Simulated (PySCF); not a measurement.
PySCF 2.14.0, PBE0/def2-svp, df: Y(NH2)(Me)2 ([CH3][Y]([CH3])[NH2]), 12 atoms. The geometry is a generated start, not checked to be a minimum at this level.

* **task**: energy
* **method**: pbe0
* **basis**: def2-svp
* **two-electron scheme**: density fitting
* **mol.max_memory**: 16000 MB
* **mf.max_cycle**: 100
* **mf.init_guess**: minao (default)
* **mf.DIIS**: CDIIS (default)
* **mf.diis_space**: 8 (default)
* **mf.grids.level**: 3 (default)
* **effective core potentials**: those of the basis set, past Kr
* **basis functions**: 113
* **grid points**: 142480

Hardware: Arm Neoverse V2, 96 cores on 1 socket, no SMT, 1 L3 cache group.

Wall times, medians of two to five repeats, each run alone on the node (launch to exit). Processes are pinned to neighbouring cores unless said otherwise. The build: PyPI wheel: OpenMP (GNU), a bundled serial OpenBLAS 0.3.3 under its C layer, NumPy's threaded OpenBLAS held to generic ARMv8 kernels, libcint, Libxc; another build can shift the numbers. Scratch files lie in a memory file system.

All on 16 threads, 1 BLAS thread. The settings tried, from loose to tight:
- mf.conv_tol = 1e-05 Hartree
- mf.conv_tol = 1e-07 Hartree
- mf.conv_tol = 1e-09 (default)
- mf.conv_tol = 1e-11 Hartree

The tightest serves as the yardstick; it is not itself proven converged.

### Question
How far can this setting be loosened while the result keeps within 1.0 meV/atom in energy of the tightest run, and how much time does that save?

### Answer
mf.conv_tol = 1e-05 Hartree, the loosest tried: 1.7 s against 2.1 s.

```json
[
 {"setting": "mf.conv_tol = 1e-05 Hartree", "wall time": "1.7 s", "difference in energy": "under 0.001 meV/atom"},
 {"setting": "mf.conv_tol = 1e-07 Hartree", "wall time": "1.8 s", "difference in energy": "under 0.001 meV/atom"},
 {"setting": "mf.conv_tol = 1e-09 (default)", "wall time": "1.9 s", "difference in energy": "equal as printed"},
 {"setting": "mf.conv_tol = 1e-11 Hartree", "wall time": "2.1 s", "difference in energy": "—"}
]
```
